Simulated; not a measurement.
Given:

```
CELL_PARAMETERS angstrom
      0.00000     3.35951     3.30912
      3.35951     0.00000     3.30912
      3.35951     3.35951     0.00000
ATOMIC_POSITIONS crystal
  Sr 0.00000 0.00000 0.00000
  Te 0.50000 0.50000 0.50000
```

No spin polarisation.

Calculations: PBE/PAW, spin-orbit coupling left out. k-mesh 9×9×9 (Γ-centred); smearing 0.05 eV (Fermi–Dirac).

Task: Predict the valence-band top at Γ and stress.

Result: The valence-band top at Γ (three highest levels, from the VBM) is 0.00, -0.02, -0.02 eV and the stress (xx, yy, zz, yz, xz, xy; compression positive) is (0.16, 0.16, 1.23, 0.00, 0.00, 0.00) GPa.

Spin-orbit coupling, missing from the scalar runs, can matter with Te. The levels and masses belong to the bands next to the band gap. The cells carry an imposed strain or load. Stability against distortions was not tested. The cell was made from SrTe in the rock salt structure (space group Fm-3m, No. 225) by this change: uniaxial strain ε_zz = −1.50 %.
